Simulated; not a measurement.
**Li2Se: response to strain**

Consider Li$_{2}$Se in the anti-fluorite structure (space group Fm-3m, No. 225).

```
CELL_PARAMETERS angstrom
      0.00000     3.00315     3.00315
      3.00315     0.00000     3.00315
      3.00315     3.00315     0.00000
ATOMIC_POSITIONS crystal
  Li 0.25000 0.25000 0.25000
  Li 0.75000 0.75000 0.75000
  Se 0.00000 0.00000 0.00000
```

Strains are applied to the cell and any free atomic positions relax.

All numbers come from Kohn–Sham DFT with the PBE functional, run with PAW and 420 eV plane waves, without spin-orbit coupling.

Notes on the quantities. energy relative to the base: free energy F.

```tsv
case	energy relative to the base	shortest interatomic distance	pressure
base	0 meV/atom	2.601 Å	0.0 kbar
isotropic strain −3.00 %	[?]	2.523 Å	36.8 kbar
isotropic strain −2.00 %	[?]	2.549 Å	23.0 kbar
isotropic strain −1.50 %	+4.0 meV/atom	2.562 Å	16.7 kbar
isotropic strain −1.00 %	+1.8 meV/atom	2.575 Å	10.8 kbar
isotropic strain −0.50 %	+0.4 meV/atom	2.588 Å	5.2 kbar
isotropic strain +0.50 %	+0.4 meV/atom	2.614 Å	-4.9 kbar
isotropic strain +1.50 %	+3.7 meV/atom	2.640 Å	-13.8 kbar
isotropic strain +2.50 %	+9.9 meV/atom	2.666 Å	[?]
isotropic strain +3.00 %	+14 meV/atom	2.679 Å	[?]
```

Fill in the withheld entries from the trend.


- isotropic strain −3.00 %, energy relative to the base: +17 meV/atom
- isotropic strain −2.00 %, energy relative to the base: +7.3 meV/atom
- isotropic strain +2.50 %, pressure: -21.6 kbar
- isotropic strain +3.00 %, pressure: -25.1 kbar

Stability against distortions was not tested.
